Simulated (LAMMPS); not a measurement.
Mo at 2900 K and zero pressure, started from the melt of a bcc crystal, with several potentials, in cells of their own sizes.

Potentials compared:
- MEAM MoCoNiVFeAlCr_2nn.meam: classical MD, pair style meam, file MoCoNiVFeAlCr_2nn.meam (LAMMPS); Wang, J., Kwon, H., Kim, H.S. et al. A neural network model for high entropy alloy design. npj Comput Mater 9, 60 (2023).
- MEAM library.meam-Mo: classical MD, pair style meam, file library.meam (library.meam-Mo) (LAMMPS); Baskes, Phys Rev B, 46, 2727-2742 (1992)
- SNAP Mo_Chen_PRM2017.snap: MD with a machine-learned potential, pair style snap, file Mo_Chen_PRM2017.snap (LAMMPS)
- SNAP Mo_Zuo_JPCA2020.quadratic.snap: MD with a machine-learned potential, pair style snap, file Mo_Zuo_JPCA2020.quadratic.snap (LAMMPS); Y. Zuo, C. Chen, X, Li, Z. Deng, Y. Chen, J. Behler, G. Csányi, A. V. Shapeev, A. P. Thompson, M. A. Wood, S. P. Ong, "Performance and Cost Assessment of Machine Learning Interatomic Potentials" J. Phys. Chem. A 124, 4, 731-745 (2020)
- SNAP Mo_Zuo_JPCA2020.snap: MD with a machine-learned potential, pair style snap, file Mo_Zuo_JPCA2020.snap (LAMMPS); Y. Zuo, C. Chen, X, Li, Z. Deng, Y. Chen, J. Behler, G. Csányi, A. V. Shapeev, A. P. Thompson, M. A. Wood, S. P. Ong, "Performance and Cost Assessment of Machine Learning Interatomic Potentials" J. Phys. Chem. A 124, 4, 731-745 (2020)

| potential | state | volume | first peak of g(r) | coordination number | self-diffusion coefficient of Mo (not corrected for cell size) | mean vibrational frequency | rough cost (ms per atom and simulated ps) |
|---|---|---|---|---|---|---|---|
| MEAM MoCoNiVFeAlCr_2nn.meam | liquid | 17.359 ± 0.003 Å³/atom | 2.76 Å, height 2.7 | 12.8 (counted to 3.74 Å) | (1.64 ± 0.03) × 10^-5 cm²/s | 5.7 THz | 3 to 10 |
| MEAM library.meam-Mo | liquid | 19.66 ± 0.02 Å³/atom | 2.62 Å, height 2.5 | 7.45 (counted to 3.30 Å) | (2.68 ± 0.08) × 10^-5 cm²/s | 5.6 THz | 1 to 3 |
| SNAP Mo_Chen_PRM2017.snap | liquid | 18.31 ± 0.02 Å³/atom | 2.68 Å, height 2.2 | 12.8 (counted to 3.86 Å) | (6.8 ± 0.7) × 10^-5 cm²/s | 3.9 THz | 30 to 100 |
| SNAP Mo_Zuo_JPCA2020.quadratic.snap | unphysical low-density disordered state; no diffusion seen in 18 ps | 25.61 ± 0.01 Å³/atom | 2.54 Å, height 2.8 | 4.13 (counted to 3.22 Å) | - | - | 30 to 100 |
| SNAP Mo_Zuo_JPCA2020.snap | liquid | 17.352 ± 0.006 Å³/atom | 2.71 Å, height 2.4 | 13.6 (counted to 3.90 Å) | (3.5 ± 0.4) × 10^-5 cm²/s | 4.3 THz | 30 to 100 |

Costs are rough: whole-run CPU time with set-up and analysis, from shared machines, in bands a factor of about three wide.

Caution (row MEAM MoCoNiVFeAlCr_2nn.meam): enthalpy drifts during the constant-pressure average: a transition or slow ageing; fluctuation values are void.

Caution (rows MEAM MoCoNiVFeAlCr_2nn.meam; MEAM library.meam-Mo; SNAP Mo_Chen_PRM2017.snap; SNAP Mo_Zuo_JPCA2020.snap): a run this short can hold a crystal over, or a liquid under, the potential's own melting point, which these runs don't give.

Caution (row SNAP Mo_Zuo_JPCA2020.quadratic.snap): the potential fails here. Its disordered state at 2900 K has a lower potential energy (-11.26 eV/atom) than its own bcc crystal at 0 K (-10.85 eV/atom), and its large volume and fourfold coordination are not those of molten or glassy Mo.

Caution: the potential MEAM library.meam-Mo is a first-neighbour MEAM set with a 4 Å cutoff, used here without a parameter file and away from the static properties it was fitted to.

States go by the mean squared displacement: a species diffuses where it passes 1.5 Å², still rises and gives D over 1e-6 cm²/s; a crystal has left its structure where atoms lie 0.35 Å off their sites on average or a cubic box changes its shape by 3 %, or the axial ratios of another lie 8 % off the starting cell's, which the potential's own relaxation can also do.

Errors of D are the spread over four groups of atoms in one short run; a floor of about 5 %, a picked value, is safer.

The ± values are statistical; the model's systematic error is not in them.
